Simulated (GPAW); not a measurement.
```
CELL_PARAMETERS angstrom
      3.41139     0.00000     0.00000
     -3.41139     3.41139     0.00000
      0.00000     0.00000    13.23663
ATOMIC_POSITIONS crystal
  Ca 0.00000 0.00000 0.40888
  Ca 0.00000 0.50000 0.22664
  Ca 0.00000 0.00000 0.77336
  Ca 0.00000 0.50000 0.59112
  O  0.00000 0.00000 0.22664
  O  0.00000 0.50000 0.40888
  O  0.00000 0.00000 0.59112
  O  0.00000 0.50000 0.77336
```

Computed with PBE, GPAW PAW datasets PBE (gpaw-data 1.0.1) (plane waves; GPAW).

The set-up and first iterations of a GPAW log for a (100) slab of CaO (cut from a parent of space group no. 225; 8 atoms in the cell):

```
Input parameters:
  convergence: {bands: -2,
                density: 1e-05,
                energy: 1e-05}
  kpts: [5 5 1]
  maxiter: 100
  mode: {ecut: 900,
         name: pw}
  nbands: -4
  occupations: {name: fermi-dirac,
                width: 0.02}
  poissonsolver: {dipolelayer: xy}
  symmetry: {symmorphic: False,
             tolerance: 0.0005}
  xc: PBE

species:
  Ca:
    name: Calcium
    Z: 20.0
    valence: 10
    core: 10
    charge: 0.0
    file: Ca.PBE.gz

    # Using partial waves for Ca as LCAO basis

  O:
    name: Oxygen
    Z: 8.0
    valence: 6
    core: 2
    charge: 0.0
    file: O.PBE.gz

    # Using partial waves for O as LCAO basis

Reference energy: -82206.886133  # eV

Spin-paired calculation

site-packages/gpaw/utilities/gpts.py:44: UserWarning: Initial realspace grid (24,36,96) inconsistent with symmetries.
site-packages/gpaw/utilities/gpts.py:71: UserWarning: Using symmetrized grid: (36,36,96).

   [... lines left out ...]
  External potential:
    NoExternalPotential

XC parameters: PBE with 2 nearest neighbor stencil

Number of atoms: 8
Number of atomic orbitals: 36
Number of bands in calculation: 36
Number of valence electrons: 64
Bands to converge: 34

Density initialized from atomic densities
  36 bands from LCAO basis set

Atomic positions and initial magnetic moments

Positions:
   0 Ca     0.000000    0.000000    5.412221    ( 0.0000,  0.0000,  0.0000)
   1 Ca    -1.705693    1.705693    3.000003    ( 0.0000,  0.0000,  0.0000)
   2 Ca     0.000000    0.000000   10.236629    ( 0.0000,  0.0000,  0.0000)
   3 Ca    -1.705693    1.705693    7.824411    ( 0.0000,  0.0000,  0.0000)
   4 O      0.000000    0.000000    3.000003    ( 0.0000,  0.0000,  0.0000)
   5 O     -1.705693    1.705693    5.412221    ( 0.0000,  0.0000,  0.0000)
   6 O      0.000000    0.000000    7.824411    ( 0.0000,  0.0000,  0.0000)
   7 O     -1.705693    1.705693   10.236629    ( 0.0000,  0.0000,  0.0000)

Unit cell:
           periodic     x           y           z      points  spacing
  1. axis:    yes    3.411387    0.000000    0.000000    36     0.0670
  2. axis:    yes   -3.411387    3.411387    0.000000    36     0.0948
  3. axis:    no     0.000000    0.000000   13.236632    96     0.1379

  Lengths:   3.411387   4.824430  13.236632
  Angles:   90.000000  90.000000 135.000000

Effective grid spacing dv^(1/3) = 0.1074
     iter     time        total  log10-change:
                         energy   eigst   dens
iter:   1 --:--:--   -57.331732   +0.73
iter:   2 --:--:--   -55.548282   -0.01  -0.94
iter:   3 --:--:--   -51.772884   -0.07  -1.02
iter:   4 --:--:--   -51.543631   -0.35  -1.24
iter:   5 --:--:--   -51.937345   -0.74  -1.34
```

Question: How does the run end?

Answer: The run ended unconverged after 100 iterations. It gives no final result for the task that was set. Warnings to mind: site-packages/gpaw/utilities/gpts.py:44: UserWarning: Initial realspace grid (24,36,96) inconsistent with symmetries.; site-packages/gpaw/utilities/gpts.py:71: UserWarning: Using symmetrized grid: (36,36,96). The log goes on:

```
   [... 5 lines left out ...]
iter:  11 --:--:--   -51.541657   -1.68  -2.25
iter:  12 --:--:--   -51.536600   -1.74  -2.39
iter:  13 --:--:--   -51.535909   -2.02  -2.76
   [... lines left out ...]
iter:  99 --:--:--   -51.535307c  -7.26  -12.50c
iter: 100 --:--:--   -51.535307c  -7.27  -12.55c

Did not converge!

Here are some tips:

1) Make sure the geometry and spin-state is physically sound.
2) Use less aggressive density mixing.
3) Solve the eigenvalue problem more accurately at each scf-step.
4) Use a smoother distribution function for the occupation numbers.
5) Try adding more empty states.
6) Use enough k-points.
7) Don't let your structure optimization algorithm take too large steps.
8) Solve the Poisson equation more accurately.
9) Better initial guess for the wave functions.

See details here:

    https://gpaw.readthedocs.io/documentation/convergence.html
Traceback (most recent call last):
   [... frames left out ...]
gpaw.KohnShamConvergenceError: Did not converge!  See text output for help.
```

The starting cell has typed, rounded lattice constants, without a prior relaxation at this level. The slab is cut from that crystal, and its faces are unrelaxed. Its lattice was rescaled by up to half a per cent.

The run was DFT PBE, plane waves, GPAW PAW datasets PBE (gpaw-data 1.0.1). Main settings of its input:

mode: pw
ecut: 900 eV
xc: PBE
kpts: 5 5 1
mesh shift (steps): 0 0 0
occupations.name: fermi-dirac
occupations.width: 0.02 eV
nbands: -4
convergence.density: 1e-05 e/electron
convergence.energy: 1e-05 eV/electron
convergence.bands: -2
symmetry.symmorphic: false
